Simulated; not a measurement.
# GaSe (P-6m2, No. 187): band gap by level of theory

No measured gap is used here. LDA, PBE+SOC and PBEsol are single points at the measured cell (a = 3.743 Å) and atomic positions, unrelaxed; PBE-D3(BJ) and PBE-D4 relax to a = 3.772 and 3.762 Å.

```tsv
level (code)	value (eV)	cell (Å³/atom)
LDA	[?]	24.14
PBE+SOC	[?]	24.14
PBEsol	[?]	24.14
PBE-D3(BJ)	0.80	24.44
PBE-D4	0.79	24.07
r²SCAN	1.58	25.67
r²SCAN-D4	1.46	24.62
r²SCAN+rVV10	1.43	24.53
HSE06	1.98	25.67
PBE0	2.61	25.67
```

Question: What belongs in the gaps?

Answer: 
- LDA, value (eV): 0.83 (direct)
- PBE+SOC, value (eV): 1.05 (direct)
- PBEsol, value (eV): 0.97 (direct)

Computed values are for a static lattice. Levels without +SOC have no spin–orbit coupling; where heavier elements are present it shifts gaps, mostly down, and can invert bands.  PBE-D3(BJ), PBE-D4, r²SCAN, r²SCAN-D4, r²SCAN+rVV10, HSE06, PBE0: the gap is read on the k mesh or supercell of the run alone and can be too large. Values are at the level's own relaxed cell; LDA at the measured cell; PBE+SOC at the measured cell; PBEsol at the measured cell; HSE06 at the r²SCAN cell; PBE0 at the r²SCAN cell. The gap depends on the in-plane lattice constant and the atomic positions as well as on the volume, so the difference between PBE+SOC and the relaxed PBE-D3(BJ) and PBE-D4 rows is not the effect of spin–orbit coupling. Cutoffs and k meshes differ between the levels. The program's density-functional and Hartree–Fock values are scalar-relativistic unless marked +SOC, with PAW data made under PBE.
